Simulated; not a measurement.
# AlB2-type AlB2: elastic constant C12 by level of theory

No measured value is used here.

| level (code) | value (GPa) | cell (Å³/atom) |
|---|---|---|
| LDA | 103 | 8.25 |
| BLYP | 95.8 | 8.79 |
| PBE | 99.0 | 8.59 |
| PBEsol | 99.7 | 8.47 |
| RPBE | 96.1 | 8.75 |
| PBE-D3(BJ) | 100.0 | 8.32 |
| r²SCAN | 98.8 | 8.46 |
| r²SCAN+rVV10 | 98.7 | 8.44 |

PBE-D3(BJ): the dispersion coefficients are held fixed in the derivatives. Each level is taken at its own relaxed cell. Cutoffs differ between the levels. The program's density-functional and Hartree–Fock values are scalar-relativistic unless marked +SOC, with PAW data made under PBE.

The program is a first-principles code.
